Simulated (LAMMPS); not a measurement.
Consider a symmetric tilt boundary about [001] in CoAl (CsCl type), boundary plane (410) in molecular dynamics.

All values are model results, not measurements: classical MD, pair style eam/alloy, file CoAl.eam.alloy (LAMMPS).

Σ17, energy 1.05 J/m² at 0 K; heated in steps, 60 ps sampled at each, free outer surfaces; steps at which the grains lost their order are left out.

```tsv
T (K)	disordered width (Å)	disordered share in the grains
950	0.5	0.00
1330	1.1	0.00
1520	?	0.00
1710	?	0.01
```

Problem. Complete the blanks.

Solution. 
- 1710, disordered width (Å): 4.4
- 1520, disordered width (Å): 1.4
